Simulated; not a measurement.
```yaml
crystal:
  lattice:
    - [4.71849, 0.00000, 0.00000]
    - [2.35925, 4.08633, 0.00000]
    - [2.35925, -1.36211, 3.79756]
  atoms:
    - { symbol: Cd, position: [0.00176, 0.99912, 0.99735] }
    - { symbol: Te, position: [0.49824, 0.25088, 0.75265] }
```

No spin polarisation.

All numbers come from Kohn–Sham DFT with the PBE functional, run with PAW and 420 eV plane waves, scalar-relativistic without spin-orbit coupling. k-mesh 9×9×9 (Γ-centred); smearing 0.05 eV (Fermi–Dirac).

Task: Predict the valence-band top at Γ, gap character and pressure.

Result: 
- Valence-band top at Γ (three highest levels, from the VBM) = 0.00, -0.06, -0.06 eV
- Gap character = direct at Γ
- Pressure (mean of the normal stresses, compression positive) = -0.35 GPa

Spin-orbit coupling, missing from the scalar runs, can matter with Te. The cells carry an imposed strain or load. No phonon test of stability was made. The cell was made from CdTe in the zinc blende structure (space group F-43m, No. 216) by this change: biaxial strain +0.83 %, plane normal [111], relaxed out of plane.
